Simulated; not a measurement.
Consider this model of amorphous C44W12.

```
CELL_PARAMETERS angstrom
      8.88726     0.00000     0.00000
      0.00000     8.88726     0.00000
      0.00000     0.00000     8.88726
ATOMIC_POSITIONS crystal
  C  0.35845 0.50714 0.99636
  C  0.17714 0.05114 0.86530
  C  0.61613 0.34404 0.97031
  C  0.60895 0.11000 0.14062
  C  0.15347 0.31662 0.77115
  C  0.32342 0.97529 0.24611
  C  0.64777 0.72260 0.29369
  C  0.78452 0.53079 0.46000
  C  0.24537 0.53353 0.08634
  C  0.77192 0.63417 0.33942
  C  0.24821 0.18888 0.81153
  C  0.97293 0.14753 0.49242
  C  0.42317 0.41795 0.65171
  C  0.14601 0.64475 0.13725
  C  0.28001 0.11942 0.26247
  C  0.90359 0.64340 0.24095
  C  0.02243 0.00532 0.90085
  C  0.23548 0.21460 0.37955
  C  0.15585 0.64370 0.56630
  C  0.39600 0.83479 0.25001
  C  0.82249 0.80609 0.02151
  C  0.98829 0.33749 0.80012
  C  0.98310 0.47804 0.88747
  C  0.56433 0.78517 0.90111
  C  0.10605 0.57969 0.42744
  C  0.59350 0.04963 0.68197
  C  0.58213 0.40508 0.64626
  C  0.05236 0.62841 0.27746
  C  0.51500 0.79188 0.34436
  C  0.71546 0.45935 0.96949
  C  0.71398 0.43196 0.55884
  C  0.88285 0.03151 0.46756
  C  0.53547 0.76979 0.74615
  C  0.91998 0.74053 0.70844
  C  0.25078 0.90939 0.90670
  C  0.07764 0.71640 0.68488
  C  0.88726 0.07649 0.86692
  C  0.57111 0.89101 0.64961
  C  0.11229 0.21184 0.47085
  C  0.55608 0.21368 0.03171
  C  0.64249 0.06969 0.28198
  C  0.86083 0.52168 0.98257
  C  0.87587 0.66406 0.07619
  C  0.87617 0.21813 0.80186
  W  0.61612 0.87824 0.11433
  W  0.21754 0.54432 0.78833
  W  0.52666 0.54726 0.85080
  W  0.68336 0.93416 0.44873
  W  0.35039 0.08325 0.04336
  W  0.77094 0.88470 0.80209
  W  0.94397 0.51238 0.61871
  W  0.77015 0.20129 0.60792
  W  0.04408 0.77093 0.93171
  W  0.35201 0.75376 0.02122
  W  0.49272 0.22651 0.79344
  W  0.22412 0.39717 0.52879
```

Calculation: PBE, scalar-relativistic without spin-orbit coupling (plane waves to 420 eV, PAW). Neutral PBE cell, which sets geometry, pressure and energy: sampling: a 2×2×2 Γ-centred mesh; Fermi-Dirac width 0.05 eV; no spin polarisation.

The cell was made by melting and quenching with the CHGNet potential and then relaxed with DFT. The hot cell started wider than the set density and was brought back towards it in steps. It is the lowest in DFT energy of 2 quenches. It is a model cell: composition and starting density were chosen by hand, and all elements were melted together. No dispersion term was used. Its density started from a set value of 6.30 and ended at 6.47 g/cm³. Cooling (nominally 990 K/ps over its main leg) ran many orders faster than in experiment, which tends to leave more defects and strain. One small periodic cell is one sample of the glass; other quenches scatter about these values. The volume was free in the relaxation, at fixed shape.

Task: Give the spacing of the highest filled and lowest empty levels.

Result: 
The gap on a 2×2×2 Γ-centred mesh (PBE) is closed: the filled and empty bands overlap slightly. The largest force and stress components left on that mesh are 0.29 eV/Å and 1.8 GPa, as the relaxation ran on one k-point at (1/4, 1/4, 1/4).

The levels at the Fermi energy are partly filled. A closed spacing in one fast-quenched cell at PBE doesn't show the material to be a metal.

Bonds are counted up to C-C 1.70 Å, C-W 2.58 Å, W-W 3.46 Å.

A PBE run on the one k-point at (1/4, 1/4, 1/4), started with 1 μB on atoms that lack a bond or may hold spare charge, lost its moments; other starts weren't tried.
